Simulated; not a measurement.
Starting geometry of a relaxation of a model of amorphous Si32O66 on silicon (110), as a machine-learned potential (CHGNet) left it. It is a model cell: composition and starting density were chosen by hand.

```
CELL_PARAMETERS angstrom
     10.94000     0.00000     0.00000
      0.00000    11.60362     0.00000
      0.00000     0.00000    24.16211
ATOMIC_POSITIONS crystal
  Si 0.22642 0.99662 0.01800
  Si 0.12818 0.17843 0.01706
  Si 0.25937 0.33822 0.01516
  Si 0.11054 0.48252 0.00934
  Si 0.21715 0.66486 0.01075
  Si 0.09703 0.83440 0.02114
  Si 0.78099 0.04701 0.01221
  Si 0.63330 0.19661 0.01540
  Si 0.76005 0.35834 0.01300
  Si 0.61274 0.50493 0.01369
  Si 0.74192 0.66165 0.01806
  Si 0.60835 0.82112 0.01123
  Si 0.37017 0.00049 0.09206
  Si 0.00136 0.17395 0.09459
  Si 0.37678 0.33369 0.09528
  Si 0.99760 0.50046 0.09229
  Si 0.36283 0.66672 0.08948
  Si 0.98706 0.83401 0.10093
  Si 0.87798 0.00826 0.09543
  Si 0.50052 0.16893 0.09180
  Si 0.87307 0.33872 0.09427
  Si 0.49326 0.50317 0.09443
  Si 0.86833 0.66541 0.09631
  Si 0.49059 0.83170 0.09120
  Si 0.25024 0.99888 0.17409
  Si 0.12750 0.16685 0.17350
  Si 0.25037 0.33272 0.17379
  Si 0.12361 0.49759 0.17139
  Si 0.24593 0.66397 0.17160
  Si 0.12354 0.83160 0.17610
  Si 0.74423 0.00007 0.17051
  Si 0.62156 0.16667 0.17190
  Si 0.74522 0.33388 0.17273
  Si 0.61997 0.49967 0.17422
  Si 0.74481 0.66470 0.17526
  Si 0.62021 0.83147 0.16937
  Si 0.37341 0.99486 0.25505
  Si 0.00137 0.16678 0.25175
  Si 0.37524 0.33002 0.25322
  Si 0.99790 0.49683 0.25018
  Si 0.36711 0.65619 0.25254
  Si 0.99838 0.82640 0.25559
  Si 0.88181 0.99913 0.24564
  Si 0.50145 0.16533 0.25303
  Si 0.87257 0.33290 0.25131
  Si 0.49859 0.49602 0.25511
  Si 0.87264 0.66165 0.25508
  Si 0.49034 0.82325 0.24621
  Si 0.24113 0.98765 0.33549
  Si 0.12398 0.16276 0.33258
  Si 0.24883 0.32543 0.33172
  Si 0.10634 0.47691 0.33285
  Si 0.23966 0.64389 0.33195
  Si 0.12288 0.81496 0.33528
  Si 0.77150 0.02765 0.32466
  Si 0.63643 0.18024 0.33024
  Si 0.76483 0.34752 0.33549
  Si 0.62296 0.49788 0.33763
  Si 0.75736 0.65327 0.33882
  Si 0.61678 0.80094 0.32285
  Si 0.35411 0.99250 0.41681
  Si 0.01809 0.21840 0.41504
  Si 0.38325 0.32561 0.40749
  Si 0.16488 0.61604 0.47207
  Si 0.34157 0.63281 0.41899
  Si 0.04430 0.73839 0.41794
  Si 0.89247 0.06076 0.43426
  Si 0.49248 0.15040 0.40287
  Si 0.93812 0.41028 0.39400
  Si 0.49528 0.49150 0.41937
  Si 0.88067 0.60434 0.41908
  Si 0.44395 0.80909 0.42758
  Si 0.31736 0.06321 0.58023
  Si 0.45071 0.96354 0.95365
  Si 0.47944 0.86207 0.61630
  Si 0.86320 0.71134 0.73361
  Si 0.13872 0.43516 0.83476
  Si 0.17379 0.63268 0.66298
  Si 0.60326 0.30057 0.73233
  Si 0.31472 0.82931 0.71749
  Si 0.63763 0.17026 0.46907
  Si 0.17070 0.67405 0.88724
  Si 0.81250 0.47328 0.69377
  Si 0.04488 0.51689 0.75500
  Si 0.81978 0.87993 0.82598
  Si 0.85523 0.45565 0.59537
  Si 0.68768 0.99908 0.60041
  Si 0.05102 0.26063 0.59609
  Si 0.92005 0.75575 0.92890
  Si 0.37479 0.27659 0.80256
  Si 0.92282 0.94183 0.66883
  Si 0.61858 0.39167 0.52595
  Si 0.25129 0.05170 0.77142
  Si 0.63257 0.79709 0.52797
  Si 0.00445 0.35050 0.94550
  Si 0.33798 0.84840 0.83757
  Si 0.73211 0.12649 0.81184
  Si 0.53631 0.16878 0.89654
  Si 0.53031 0.21722 0.61147
  Si 0.11298 0.00634 0.58757
  Si 0.96812 0.05748 0.77948
  Si 0.88344 0.66350 0.51502
  Si 0.00682 0.84564 0.49773
  Si 0.22502 0.24566 0.50309
  O  0.55454 0.27375 0.67094
  O  0.92818 0.33456 0.57940
  O  0.68898 0.29812 0.48649
  O  0.90606 0.03379 0.71908
  O  0.70144 0.40373 0.72597
  O  0.64691 0.13377 0.59469
  O  0.50466 0.02943 0.89903
  O  0.89816 0.80954 0.68774
  O  0.54279 0.22026 0.95815
  O  0.56469 0.79728 0.46963
  O  0.39368 0.94071 0.57594
  O  0.10283 0.89519 0.54427
  O  0.93452 0.95945 0.47665
  O  0.93532 0.43598 0.72892
  O  0.74642 0.70898 0.53026
  O  0.06152 0.95158 0.64595
  O  0.31156 0.13631 0.52243
  O  0.85832 0.36817 0.95596
  O  0.53907 0.75990 0.57868
  O  0.33652 0.16581 0.76424
  O  0.71662 0.44657 0.56909
  O  0.48572 0.34266 0.76947
  O  0.72016 0.98486 0.81630
  O  0.99504 0.84657 0.96724
  O  0.15481 0.52483 0.70810
  O  0.04036 0.21646 0.96072
  O  0.82676 0.82602 0.88731
  O  0.04937 0.37268 0.88055
  O  0.95603 0.93508 0.81304
  O  0.87943 0.15438 0.80834
  O  0.92030 0.56761 0.56317
  O  0.27432 0.96658 0.71809
  O  0.20926 0.77638 0.84496
  O  0.98418 0.65010 0.76057
  O  0.76136 0.09775 0.45963
  O  0.25487 0.35398 0.81489
  O  0.02210 0.68304 0.89307
  O  0.83947 0.66294 0.96226
  O  0.66885 0.18406 0.86584
  O  0.78655 0.77725 0.78234
  O  0.40333 0.14541 0.62004
  O  0.66278 0.18138 0.75766
  O  0.28702 0.98228 0.82735
  O  0.55387 0.48625 0.48637
  O  0.70401 0.92965 0.99567
  O  0.77917 0.61242 0.70463
  O  0.50849 0.78399 0.36782
  O  0.11500 0.19604 0.46543
  O  0.82519 0.98283 0.62238
  O  0.16495 0.30879 0.55766
  O  0.02977 0.12453 0.57653
  O  0.42948 0.23247 0.86136
  O  0.59046 0.93988 0.64378
  O  0.41031 0.80464 0.66769
  O  0.51926 0.31859 0.56489
  O  0.24972 0.68753 0.94422
  O  0.38622 0.80362 0.77525
  O  0.67734 0.92322 0.33908
  O  0.88020 0.01114 0.37202
  O  0.67618 0.93036 0.54186
  O  0.20408 0.54785 0.86254
  O  0.19881 0.74618 0.70527
  O  0.30417 0.97837 0.95623
  O  0.50344 0.83280 0.95827
  O  0.10939 0.09471 0.77431
  O  0.30751 0.33595 0.46947
```

Calculation: PBE, scalar-relativistic without spin-orbit coupling (plane waves to 420 eV, PAW). Sampling: the zone centre alone; Fermi-Dirac width 0.05 eV; no spin polarisation. One k-point is coarse where levels lie close to the Fermi energy, as here: forces can move by some tenths of an eV/Å on a denser mesh. The cell may change along c alone.

Bonds are counted up to Si-Si 2.60 Å, Si-O 1.90 Å, O-O 1.58 Å. Two cations that share two anions don't count as bonded, nor two that share one unless they lie closer than Si-Si 2.38 Å.

### Question
What does the relaxation do?

### Answer
The energy falls by 39 meV/atom in 18 steps, and the largest force component goes from 1.58 to 0.028 eV/Å. The calculation finished and met its thresholds. The volume changes by +1.2 %, to 3103.3 Å³ (the energy change holds a step of up to some meV/atom where a fresh plane-wave basis is taken at the new cell). Stress components of up to 0.8 GPa stay. Mean coordination at one set of cut-offs (metal atoms count anions alone where O, N, F or Cl are present; crystal and film together): Si 3.88 to 3.90, O 2.00 to 2.00. A later run seeded with moments kept them and lay lower, so this end isn't the lowest state found.

### Question
Which 6 atoms move most, and how (Å, apart from the cell's own change and a common shift)?

### Answer

| atom | dx | dy | dz |
|---|---|---|---|
| Si74 | -0.18 | -0.55 | -0.86 |
| Si78 | 0.68 | -0.20 | 0.31 |
| Si7 | -0.32 | -0.09 | 0.39 |
| O166 | 0.27 | -0.20 | 0.33 |
| Si81 | -0.06 | 0.14 | -0.42 |
| Si3 | -0.05 | -0.10 | 0.38 |
